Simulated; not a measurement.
# MoSi2 (model structure, started from the C54 type, Fddd, No. 70, 6 atoms in the cell): properties by level of theory

```csv
level (code),volume per atom (Å³/atom),formation enthalpy (eV/atom)
PBE,?,?
PBEsol,?,-0.526
PBE-D3(BJ),?,-0.550
```

**Question.** What belongs in the gaps?

**Answer.** 
- PBE, volume per atom (Å³/atom): 13.55
- PBE, formation enthalpy (eV/atom): -0.416
- PBEsol, volume per atom (Å³/atom): 13.23
- PBE-D3(BJ), volume per atom (Å³/atom): 13.09

The program's density-functional and Hartree–Fock values are scalar-relativistic unless marked +SOC, with PAW data made under PBE.

Static lattice: no zero-point or thermal effects.

A model structure was made by putting elements into a prototype or built by hand; it is no filed structure, need not be a known phase, and can be a saddle point held by its symmetry.
